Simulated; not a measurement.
The parent structure is MgO in the rock salt structure (space group Fm-3m, No. 225).

```xyz
2
Lattice="0.0000 2.1269 2.1269 2.1269 0.0000 2.1269 2.1269 2.1269 0.0000" Properties=species:S:1:pos:R:3 pbc="T T T"
Mg     0.0000     0.0000     0.0000
O      2.1269     2.1269     2.1269
```

Cartesian axes are those of the cell as printed.

Computed with plane-wave PAW DFT at the PBE level (unnamed code 420 eV), no spin-orbit coupling.

Strains are applied to the cell and any free atomic positions relax.

One change was made to it. Results:

```tsv
quantity	base	after
valence-band top at Γ (three highest levels, from the VBM)	0.00, 0.00, 0.00 eV	0.00, 0.00, -0.03 eV
band gap	4.46 eV	4.59 eV
electron mass	0.34 mₑ (at Γ)	0.34 mₑ (at Γ)
```

### Question
Which change produced these results?
A. uniaxial strain ε_zz = +2.50 %
B. uniaxial strain ε_zz = +2.00 %
C. uniaxial strain ε_zz = −1.50 %
D. uniaxial strain ε_zz = −2.50 %

### Answer
C, uniaxial strain ε_zz = −1.50 %. For comparison, the band gap in the other runs: uniaxial strain ε_zz = −2.50 % gives 4.68 eV; uniaxial strain ε_zz = +2.00 % gives 4.25 eV; uniaxial strain ε_zz = +2.50 % gives 4.20 eV.

Effective masses come from finite differences of ±0.01 Å⁻¹. Stability against distortions was not tested.
